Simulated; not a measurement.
Start from BeTe in the zinc blende structure (space group F-43m, No. 216; a = 5.6637 Å). Axes: x, y, z lie along the cube axes.

Perturbation: biaxial strain +1.38 %, plane normal [001], relaxed out of plane (Cartesian); in-plane vectors clamped, the third vector and the atoms free.

Levels (PAW): PBE (420 eV, without spin-orbit coupling); r2SCAN (500 eV, without spin-orbit coupling); HSE06 (420 eV, spin-orbit coupling left out); PBE+SOC (420 eV, spin-orbit coupling included).

At the geometry relaxed with PBE, these levels gave the following band gaps, in shuffled order: (a) 1.89 eV, (b) 2.55 eV, (c) 1.63 eV, (d) 2.23 eV.

Match each gap to its level.

(a) PBE; (b) HSE06; (c) PBE+SOC; (d) r2SCAN.

Single points use the geometry relaxed with PBE. HSE06 was sampled on its mesh, a few special points and the semilocal edge points, so its gap is an upper bound. The spin-orbit shifts are approximate. Spin-orbit coupling, missing from the scalar runs, can matter with Te. Stability against distortions was not tested.
